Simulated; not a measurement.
**Band gap of GaAlSb₂ (R3m, No. 160, 4 atoms in the cell; start mp-1228895) at several levels of theory**

No measured value is used here.

### Question
Put these levels in order of the band gap that they give for GaAlSb₂ (R3m, No. 160, 4 atoms in the cell; start mp-1228895), smallest first: HSE06, PBE0, dielectric-dependent PBEsol hybrid.

### Answer
dielectric-dependent PBEsol hybrid (0.58 eV), HSE06 (1.03 eV), PBE0 (1.58 eV)

Computed values are for a static lattice. Levels without +SOC have no spin–orbit coupling; where heavier elements are present it shifts gaps, mostly down, and can invert bands.  The dielectric-dependent PBEsol hybrid took an exact-exchange fraction of 0.064 (1/ε∞ as computed). Values are at the PBEsol cell. The program's density-functional and Hartree–Fock values are scalar-relativistic unless marked +SOC, with PAW data made under PBE.

A start named mp-… is a Materials Project structure, which need not be a measured phase.
